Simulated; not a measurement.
Related cells compared by their work function (top / bottom face where they differ).

Cell A: a slab of W (bcc, Im-3m) cut along (100), 20 atoms, square cell of 4.50 Å (20.3 Å²), symmetry P4mm, 15.5 Å thick under 16 Å of vacuum, in-plane vectors held at the crystal's; planes from bottom to top: W2 × 9 | O | Ba; added, foreign or displaced atoms, above the top plane: BaO bound through O to 5 W at 2.15–2.31 Å; spin state with PBE: run without spin, k-point mesh 10×10×1.
```
CELL_PARAMETERS angstrom
      4.50244     0.00000     0.00000
      0.00000     4.50244     0.00000
      0.00000     0.00000    31.85807
ATOMIC_POSITIONS crystal
  W  0.00000 0.00000 0.25654
  W  0.50000 0.00000 0.30070
  W  0.00000 0.00000 0.35193
  W  0.50000 0.00000 0.40143
  W  0.00000 0.00000 0.45127
  W  0.50000 0.00000 0.50155
  W  0.00000 0.00000 0.55093
  W  0.50000 0.00000 0.60274
  W  0.00000 0.00000 0.65006
  W  0.50000 0.50000 0.25654
  W  0.00000 0.50000 0.30064
  W  0.50000 0.50000 0.35193
  W  0.00000 0.50000 0.40136
  W  0.50000 0.50000 0.45127
  W  0.00000 0.50000 0.50116
  W  0.50000 0.50000 0.55093
  W  0.00000 0.50000 0.59927
  W  0.50000 0.50000 0.65006
  O  0.00000 0.50000 0.66670
  Ba 0.00000 0.50000 0.74411
```

Cell B: a slab of W (bcc, Im-3m) cut along (100), 20 atoms, square cell of 4.50 Å (20.3 Å²), symmetry P4mm, 15.2 Å thick under 16 Å of vacuum, in-plane vectors held at the crystal's; planes from bottom to top: W2 × 8 | W2O | Ba; added, foreign or displaced atoms, above the top plane: O bound to 5 W at 2.11–2.29 Å; Ba bound to 4 W at 3.47 Å; spin state with PBE: run without spin, k-point mesh 10×10×1.
```
BaW18O
1.0
    4.50244     0.00000     0.00000
    0.00000     4.50244     0.00000
    0.00000     0.00000    31.05207
W O Ba
18 1 1
Direct
  0.00000   0.00000   0.26229
  0.50000   0.00000   0.30760
  0.00000   0.00000   0.36012
  0.50000   0.00000   0.41096
  0.00000   0.00000   0.46201
  0.50000   0.00000   0.51382
  0.00000   0.00000   0.56434
  0.50000   0.00000   0.61874
  0.00000   0.00000   0.66784
  0.50000   0.50000   0.26229
  0.00000   0.50000   0.30749
  0.50000   0.50000   0.36012
  0.00000   0.50000   0.41074
  0.50000   0.50000   0.46201
  0.00000   0.50000   0.51302
  0.50000   0.50000   0.56434
  0.00000   0.50000   0.61327
  0.50000   0.50000   0.66784
  0.00000   0.50000   0.68129
  0.50000   0.00000   0.75268
```

Plane-wave PAW calculations with the program, its default PAW set, cutoff 420 eV. The structures are at rest with PBE, within the held lattices. Neutral cells; Fermi-Dirac smearing of at most 0.10 eV in the solids, energies taken to zero width. Both cells are relaxed till forces fall under 0.03 eV/Å, A from a start prepared with the learned potential CHGNet, B from one without such preparation. No structure search was made; lower ones may exist. Spin-orbit coupling is left out. The d electrons get no Hubbard U. Values are for these cell sizes. A dispersion term ran beside these levels; it doesn't touch the electrons. Vacuum level less Fermi level; the slabs are metallic.

**Question.** Predict the work function (top / bottom face where they differ) (eV) of each cell with PBE.

**Answer.** 
```json
[
 {"cell": "A", "PBE": "2.50 / 4.11"},
 {"cell": "B", "PBE": "2.13 / 4.11"}
]
```

With PBE the top face's value of A exceeds that of B by 0.37 eV.
